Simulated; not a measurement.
A self-consistent single point of a WS₂ trilayer with vacuum along c (P3m1, 9 atoms in the cell) with the unnamed code.

Method of the run: PBEsol, default PAW files made with PBE (plane waves; the unnamed code).

```yaml
crystal:
  lattice:
    - [3.16544, 0.00000, 0.00000]
    - [-1.58272, 2.74135, 0.00000]
    - [0.00000, 0.00000, 28.37529]
  atoms:
    - { symbol: W, position: [0.00000, 0.00000, 0.65929] }
    - { symbol: W, position: [0.66667, 0.33333, 0.88553] }
    - { symbol: W, position: [0.66667, 0.33333, 0.43436] }
    - { symbol: S, position: [0.00000, 0.00000, 0.94019] }
    - { symbol: S, position: [0.00000, 0.00000, 0.48903] }
    - { symbol: S, position: [0.66667, 0.33333, 0.71395] }
    - { symbol: S, position: [0.00000, 0.00000, 0.83085] }
    - { symbol: S, position: [0.00000, 0.00000, 0.37971] }
    - { symbol: S, position: [0.66667, 0.33333, 0.60463] }
```

Reference input (self-consistent single point, DFT, PBEsol, plane waves, default PAW files made with PBE): basis.ecutwfc = 420 eV; kpoints.mp_grid.grid = 6 6 1; hamiltonian.xc = pbesol; hamiltonian.pseudopotentials = {kind: paw} (the program's default PAW files); scf.occupations.method = fixed. This run's input differs from it in these lines:

Unnamed-code input:
```diff
@@ -17,3 +17,3 @@
 basis:
-  ecutwfc: 420.0
+  ecutwfc: 250.0
 kpoints:
```

Log, with long lists cut:

```
SCF iter   1: F=—  HF=-36085.093038 eV  |F-HF|=—  |Δ(HF+E_count)|=         —  Δρ=1.18e-2  dr2=2.61e-1  ethr=1.77e-3  ⟨swp⟩=5.6  Hψ=1354  notcnv=0  defer=33
all-band conjugate gradients solve this SCF's bands
preconditioner: auto → Resta (q_TF=auto, 2.253 Å⁻¹)
SCF iter   2: F=—  HF=-36085.049468 eV  |F-HF|=—  |Δ(HF+E_count)|=   4.36e-2  Δρ=5.56e-3  dr2=3.36e-2  ethr=3.34e-4  ⟨swp⟩=2.3  Hψ=544  notcnv=0  defer=42
   [... lines left out ...]
SCF iter   5: F=—  HF=-36085.045641 eV  |F-HF|=—  |Δ(HF+E_count)|=   7.18e-5  Δρ=1.36e-4  dr2=2.41e-4  ethr=4.84e-7  ⟨swp⟩=2.0  Hψ=441  notcnv=0  defer=44
SCF iter   6: F=—  HF=-36085.045625 eV  |F-HF|=—  |Δ(HF+E_count)|=   1.53e-5  Δρ=4.89e-5  dr2=1.50e-5  ethr=3.09e-7  ⟨swp⟩=2.0  Hψ=440  notcnv=0  defer=39
SCF iter   7: F=—  HF=-36085.045398 eV  |F-HF|=—  |Δ(HF+E_count)|=   2.28e-4  Δρ=1.39e-5  dr2=1.75e-6  ethr=1.92e-8  ⟨swp⟩=2.0  Hψ=525  notcnv=0  defer=35
SCF iter   8: F=-36085.045398 eV  HF=-36085.045398 eV  |F-HF|=3.54e-8  |Δ(HF+E_count)|=   3.36e-7  Δρ=3.38e-6  dr2=9.03e-8  ethr=1.28e-10  ⟨swp⟩=13.4  Hψ=2037  notcnv=0
SCF 1 converged in 8 iterations: F = -36085.045398 eV  dr2 = 9.03e-8
Free energy (F): -36085.045398 eV
Internal energy: -36085.045398 eV  (E = F + TS)
E sigma→0 (E₀):  -36085.045398 eV
Fermi energy:    5.557712 eV
--- Forces (eV/Å), atoms counted from 1 ---
  atom   1  W      0.00000000    -0.00000000     0.00195227
  atom   2  W      0.00000000     0.00000000     0.00099586
  atom   3  W      0.00000000     0.00000000    -0.00295557
  atom   4  S      0.00000000    -0.00000000     0.25664528
  atom   5  S      0.00000000    -0.00000000     0.27702847
  atom   6  S      0.00000000     0.00000000     0.28234184
  atom   7  S     -0.00000000    -0.00000000    -0.27281362
  atom   8  S      0.00000000    -0.00000000    -0.26248194
  atom   9  S     -0.00000000     0.00000000    -0.28074333
--- Stress (GPa, compression-positive) ---
       -0.582047       0.000000       0.000000
       -0.000000      -0.582047       0.000000
        0.000000       0.000000       1.513967
  P = ⅓ Tr σ = 0.1166 GPa (1.166 kbar)
  The stress holds the Pulay correction. Without it, at fixed plane waves, as pw.x and ABINIT print it: P = -9.2496 GPa
```

The run converged in 8 iterations. Against the reference run the free energy rises by 238 meV/atom, the pressure goes from -0.15 to 0.12 GPa, the largest force goes from 0.208 to 0.282 eV/Å and the gap on the mesh goes from 1.335 to 1.321 eV.

The starting cell comes from a database of computed structures (which also holds hypothetical and non-ambient phases and stackings), without a prior relaxation at this level. Its lattice was rescaled by a random factor within 2.5 % of one. Spin-orbit coupling is off. The pressures are taken over the whole cell, vacuum included, so they aren't those of bulk WS₂. The unnamed code's pressure includes its estimate of the finite-basis (Pulay) stress. Without the estimate this run gives -9.25 GPa. The cutoff lies below the one recommended for these files.
